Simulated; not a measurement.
## Ir, response to strain

Start from Ir in the fcc (Cu type) structure (space group Fm-3m, No. 225; a = 3.8716 Å; relaxed with 0.1 eV smearing). Axes: x, y, z lie along the cube axes.

Strains are applied to the cell and any free atomic positions relax; under biaxial strain the out-of-plane vector relaxes too.

The values are results of an electronic-structure code, PBE, PAW, cutoff 420 eV, no SOC, not measurements.

Notes on the quantities. energy relative to the base: free energy F; pressure: mean of the normal stresses, compression positive.

| change | shortest interatomic distance | out-of-plane strain | energy relative to the base | pressure |
|---|---|---|---|---|
| base | 2.738 Å | – | 0 meV/atom | 0.0 GPa |
| biaxial strain −2.08 %, plane normal [111], relaxed out of plane | 2.681 Å | +1.09 % | +33 meV/atom | 12.3 GPa |
| biaxial strain −1.67 %, plane normal [111], relaxed out of plane | 2.692 Å | +0.87 % | +21 meV/atom | 9.6 GPa |
| biaxial strain −1.25 %, plane normal [111], relaxed out of plane | 2.703 Å | +0.65 % | +12 meV/atom | 7.0 GPa |
| biaxial strain −0.83 %, plane normal [111], relaxed out of plane | 2.715 Å | +0.43 % | +5.0 meV/atom | 4.5 GPa |
| biaxial strain −0.42 %, plane normal [111], relaxed out of plane | 2.726 Å | +0.22 % | +1.3 meV/atom | 2.2 GPa |
| biaxial strain +0.42 %, plane normal [111], relaxed out of plane | 2.738 Å | -0.21 % | +1.2 meV/atom | -2.1 GPa |
| biaxial strain +0.83 %, plane normal [111], relaxed out of plane | 2.738 Å | -0.42 % | +4.7 meV/atom | -4.1 GPa |
| biaxial strain +1.25 %, plane normal [111], relaxed out of plane | 2.738 Å | ___ | ___ | ___ |
| biaxial strain +2.08 %, plane normal [111], relaxed out of plane | 2.738 Å | -1.05 % | +28 meV/atom | -9.4 GPa |

Complete the table.


- biaxial strain +1.25 %, plane normal [111], relaxed out of plane, out-of-plane strain: -0.63 %
- biaxial strain +1.25 %, plane normal [111], relaxed out of plane, energy relative to the base: +10 meV/atom
- biaxial strain +1.25 %, plane normal [111], relaxed out of plane, pressure: -5.9 GPa

No phonon test of stability was made. All final runs are without spin polarisation.
